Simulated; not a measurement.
Antifluorite K₂Te

Level of theory: PBEsol-D3(BJ) (plane waves, PAW).

Run with plane-wave cutoff 520 eV, 8×8×8 k mesh, Fermi–Dirac smearing 0.01 eV, scalar-relativistic PAW data made under PBE.

Cell (relaxed at this level):

```xyz
3
Lattice="0.0000 3.9600 3.9600 3.9600 0.0000 3.9600 3.9600 3.9600 0.0000" Properties=species:S:1:pos:R:3 pbc="T T T"
K      1.9800     1.9800     1.9800
K      5.9400     5.9400     5.9400
Te     0.0000     0.0000     0.0000
```

```json
{
  "bulk modulus B0": "16.7 GPa",
  "band_gap": "2.30 eV",
  "smallest_direct_gap_on_the_k_points_sampled": "2.40 eV",
  "pressure derivative B′ of the bulk modulus": "4.5"
}
```

Note: the relaxation could not lower the start's symmetry, so the cell can be a saddle point above a distorted one; the volume lies 8 % below that of the published cell.

Spin–orbit coupling is not included; with these elements it can move the gap by several tenths of an eV or more.

Static lattice: no zero-point or thermal effects.

Computing time: roughly 27 core-seconds.
